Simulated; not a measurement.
Start of a relaxation of fcc Al (1 1 1) on wurtzite GaN (0 0 1), 1 As added to 3 surface sites at each interface (film strained to the substrate, faces as cut), prepared with a machine-learned potential:

```xyz
54
Lattice="5.5746 0.0000 0.0057 -2.7873 4.8277 0.0007 0.9598 -1.8554 29.0484" Properties=species:S:1:pos:R:3 pbc="T T T"
Ga    -0.8585     1.0700     0.9682
Ga     1.9051     0.5276     0.9344
Ga     1.8345     3.2227     0.8619
Ga     0.9325     1.6178     3.6516
Ga     3.7152    -0.0038     3.6535
Ga    -1.8451     3.2242     3.6088
N     -0.9210     1.5942     3.0404
N      1.8665     0.0217     3.0338
N      1.8666     3.2229     3.0171
N      0.9352     1.6122     5.6117
N      3.7210    -0.0037     5.6136
N     -1.8528     3.2189     5.5878
Ga    -0.9277     1.6132     6.2469
Ga     1.8592    -0.0056     6.2507
Ga     1.8706     3.2175     6.2558
Ga     0.9300     1.6005     8.8576
Ga     3.7174    -0.0071     8.8586
Ga    -1.8567     3.2099     8.8594
N     -0.9279     1.6037     8.2018
N      1.8591    -0.0084     8.2053
N      1.8621     3.2116     8.2093
N      0.9272     1.5951    10.8135
N      3.7136    -0.0098    10.8142
N     -1.8631     3.2055    10.8134
Ga    -0.9314     1.5989    11.4623
Ga     1.8551    -0.0164    11.4649
Ga     1.8506     3.2064    11.4645
Ga     0.9252     1.5946    14.0592
Ga     3.6955     0.0001    14.0709
Ga    -1.8826     3.1990    14.0753
N     -0.9336     1.6079    13.4186
N      1.8474    -0.0287    13.4172
N      1.8318     3.2123    13.4195
N      1.0796     1.4049    16.0017
N      3.7510     0.2582    16.0287
N     -2.1599     3.1729    16.0209
Al     4.2223     2.2914    18.9516
Al     1.3365     1.8394    18.9130
Al     5.5317     0.0130    16.5405
Al     3.2055    -0.3745    18.9878
Al     1.4674     0.4794    21.2416
Al     4.2653     0.6218    21.3172
Al     0.0448     2.9333    21.3659
Al     2.7361     3.0250    21.0880
Al     4.2283    -1.0722    23.6745
Al     1.3678    -1.0919    23.6383
Al     2.8045     1.3629    23.5765
Al     0.0389     1.3526    23.9162
Al     4.0968     2.1779    26.1706
Al     1.4180     2.1823    26.2511
Al     5.5488    -0.3292    26.2124
Al     2.7527    -0.2509    25.8464
As     2.7435     1.6248    16.7070
As    -0.0836     1.3580    28.1627
```

All values below come from PBE (plane waves to 420 eV, PAW). No spin–orbit coupling; the runs are not spin-polarised. Its k-point mesh 6×6×1, Fermi–Dirac width 0.05 eV.

Held fixed: cell quantities a, b, gamma; free forces relaxed under 0.04 eV/Å.

What does it relax into, and how much energy is released?

The energy falls by 3.385 eV, and the end has space group P1.

```xyz
54
Lattice="5.5640 -0.0027 0.3427 -2.7842 4.8285 -0.0971 2.7148 -1.4302 28.9305" Properties=species:S:1:pos:R:3 pbc="T T T"
Ga    -0.3585     1.2719     0.8354
Ga     2.4465     0.6944     0.9949
Ga     2.3881     3.3964     0.9215
Ga     1.2909     1.7612     3.5720
Ga     4.0730     0.1322     3.7196
Ga    -1.4789     3.3641     3.3397
N     -0.5137     1.7422     2.8128
N      2.2690     0.1741     2.9569
N      2.2510     3.3709     2.9905
N      1.1697     1.7234     5.5501
N      3.9519     0.1080     5.6974
N     -1.6085     3.3324     5.3576
Ga    -0.7276     1.7199     6.0424
Ga     2.0546     0.0947     6.1894
Ga     2.0690     3.3199     6.2419
Ga     0.9658     1.6705     8.7683
Ga     3.7482     0.0609     8.9135
Ga    -1.8173     3.2804     8.6308
N     -0.8511     1.6840     8.0315
N      1.9308     0.0681     8.1784
N      1.9350     3.2889     8.2298
N      0.8389     1.6390    10.7582
N      3.6198     0.0307    10.9021
N     -1.9457     3.2482    10.6180
Ga    -1.0536     1.6279    11.2706
Ga     1.7274     0.0194    11.4164
Ga     1.7216     3.2413    11.4640
Ga     0.6463     1.5897    13.9969
Ga     3.4066    -0.0110    14.1511
Ga    -2.1597     3.1875    13.8388
N     -1.1762     1.5954    13.2616
N      1.5975    -0.0165    13.4064
N      1.5894     3.2159    13.4524
N      0.5368     1.5607    15.9956
N      3.2676    -0.0284    16.1653
N     -2.3001     3.1437    15.8251
Al     5.0825     3.1479    16.9893
Al     4.5690     2.7910    19.5226
Al     5.1080    -0.0654    16.9352
Al     5.0891    -0.1664    19.5410
Al     4.2464     1.0899    21.7137
Al     7.0541     1.0070    21.5860
Al     2.9265     3.3652    21.6716
Al     5.8173     3.5110    21.7123
Al     6.9686    -0.6032    24.0606
Al     4.1320    -0.6274    23.9638
Al     5.5712     1.8049    24.0057
Al     2.7486     1.8026    24.1033
Al     6.6995     2.5584    26.6264
Al     4.0231     2.5503    26.4892
Al     8.1549     0.1150    26.6737
Al     5.3986     0.1243    26.3214
As     2.3052     1.5559    16.9874
As     2.4058     1.9801    28.4156
```
